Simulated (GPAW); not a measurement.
## A series of runs on InAgS₂ (I-42d, 8 atoms in the cell)

```yaml
crystal:
  lattice:
    - [-2.93800, 2.93800, 5.59900]
    - [2.93800, -2.93800, 5.59900]
    - [2.93800, 2.93800, -5.59900]
  atoms:
    - { symbol: In, position: [0.50000, 0.50000, 0.00000] }
    - { symbol: In, position: [0.25000, 0.75000, 0.50000] }
    - { symbol: Ag, position: [0.00000, 0.00000, 0.00000] }
    - { symbol: Ag, position: [0.75000, 0.25000, 0.50000] }
    - { symbol: S, position: [0.37500, 0.38890, 0.51390] }
    - { symbol: S, position: [0.61110, 0.12500, 0.98610] }
    - { symbol: S, position: [0.87500, 0.86110, 0.48610] }
    - { symbol: S, position: [0.13890, 0.62500, 0.01390] }
```

Base run A: PBEsol, GPAW PAW datasets PBEsol (made by gpaw-setup) run with GPAW 25.7.0, self-consistent single point.

Its settings: mode = pw; ecut = 600 eV; xc = PBEsol; kpts = 3 3 3; mesh shift (steps) = 0 0 0; occupations.name = methfessel-paxton; occupations.width = 0.05 eV; occupations.order = 0; nbands = -16; symmetry.symmorphic = false; symmetry.tolerance = 0.0005; maxiter = 150.

The starting cell comes from a database of published, mostly measured structures (it also holds non-ambient and calculated ones), without a prior relaxation at this level.

ΔF is the free energy per atom less that of run A. A dash stands where there is no value to compare (another energy zero or no entropy term, no result, no spin, no clean gap, or a mesh too coarse for one). 

Runs:
- B: nbands: -16 → -8; convergence.bands: default → -6; mixer.beta: default → 0.05; mixer.weight: default → 1
- C: nbands: -16 → -8; convergence.bands: default → -6; mixer.beta: default → 0.05; mixer.weight: default → 10
- D: nbands: -16 → -8; convergence.bands: default → -6; mixer.beta: default → 0.05; mixer.weight: default → 20
- E: nbands: -16 → -8; convergence.bands: default → -6; mixer.beta: default → 0.05; mixer.weight: default → 100
- F: nbands: -16 → -8; convergence.bands: default → -6; mixer.beta: default → 0.05; mixer.weight: default → 200

| run | ΔF (meV/atom) | pressure (GPa) | largest force (eV/Å) | gap on the mesh (eV) | iterations |
|---|---|---|---|---|---|
| A | 0.00 | -0.41 | 0.365 | 0.357 | 16 |
| B | 0.00 | -0.37 | 0.380 | 0.354 | 18 |
| C | 0.00 | -0.41 | 0.373 | 0.356 | 22 |
| D | 0.00 | -0.41 | 0.372 | 0.356 | 22 |
| E | 0.00 | -0.40 | 0.371 | 0.356 | 22 |
| F | 0.00 | -0.40 | 0.370 | 0.356 | 22 |

Runs B, C, D, E, F gave the same state as A (within 1 meV/atom). The small differences in force, pressure and gap are left over from incomplete self-consistency: mixing changes the path to the solution, not the solution itself. The fewest iterations to that state were 16 (A); the most were 22.
